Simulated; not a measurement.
Surface: C(100) 2x1 dimer surface, 2 rows of 3 dimers, 6 layers, bottom layer H-capped and fixed, every top atom capped by H; cell 10.1 x 7.5 Å; about 4 Å thick over the host's atoms, 24 atoms held. These are PBE-D3(BJ) (plane waves to 420 eV, PAW) values and carry that method's errors. k mesh 1 x 2 x 1. The slab states were run without spin polarisation. Results hold for this slab, coverage and mesh. All energies are electronic energies at 0 K, without vibrations. Each state was relaxed from one prepared geometry.

One HF a cell is brought to C(100)-2x1:H. Relaxed result near the molecule:

```csv
atom,x (Å),y (Å),z (Å)
C(48),6.093,0.628,6.358
C(49),7.740,0.628,6.358
H(62),8.166,0.624,7.371
H(63),5.668,0.625,7.372
C(64),6.089,3.144,6.354
C(65),7.743,3.144,6.354
H(78),8.201,3.156,7.357
H(79),5.635,3.154,7.358
F(p0),6.935,2.147,9.515
H(p1),6.952,2.477,8.637
```

Task: What is the adsorption energy against the free HF and the slab before, and how much of it is dispersion?

Result: -0.16 eV (negative: bound); the D3 term gives -0.09 eV of it. Its closest contacts to the rest of the cell: H(p1)...H(78) 1.91 Å, H(p1)...H(79) 1.96 Å, H(p1)...C(65) 2.51 Å.
